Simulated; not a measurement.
## PbF2 with two functionals, 5 layers

Consider PbF2 in the fluorite structure (space group Fm-3m, No. 225; a = 6.001 Å). Axes: x, y, z lie along the cube axes.

(Cell as relaxed with PBE.)

Levels (PAW, earlier PAW set): PBE (420 eV, scalar-relativistic without spin-orbit coupling); r2SCAN (500 eV, without spin-orbit coupling).

Each level relaxes its own structure.

```csv
base,PBE,r2SCAN
volume per atom,18.01 Å³,17.31 Å³
lattice parameter a,11.340 bohr,11.191 bohr
band gap,4.43 eV,4.94 eV
```

It is then changed as follows: a free-standing slab of 5 layers (15 atoms, 3 a layer) is cut normal to [111], with 15 Å of vacuum and the in-plane cell held at bulk.

| quantity | PBE | r2SCAN |
|---|---|---|
| shift of the gap caused by the change | -0.20 eV | -0.24 eV |
| smallest direct gap | 4.31 eV | 4.80 eV |
| excess energy per area of both faces (slab less bulk energy over the cell's area: twice a surface energy) | 0.40 J/m² | 0.53 J/m² |
| band gap | 4.23 eV | 4.70 eV |
| shortest interatomic distance | 4.690 bohr | 4.598 bohr |

PBE's shift of the gap caused by the change lies 0.04 eV above r2SCAN's; PBE's smallest direct gap lies 0.49 eV below r2SCAN's; PBE's excess energy per area of both faces lies 0.13 J/m² below r2SCAN's; PBE's band gap lies 0.47 eV below r2SCAN's; PBE's shortest interatomic distance lies 0.0915 bohr above r2SCAN's (2.0 %). Neither level is exact; r2SCAN is the comparison here, not a measurement.

Slab and bulk use different k-meshes, which limits the precision of the excess energy. With Pb present, leaving out spin-orbit coupling can change the band edges. No phonon test of stability was made.
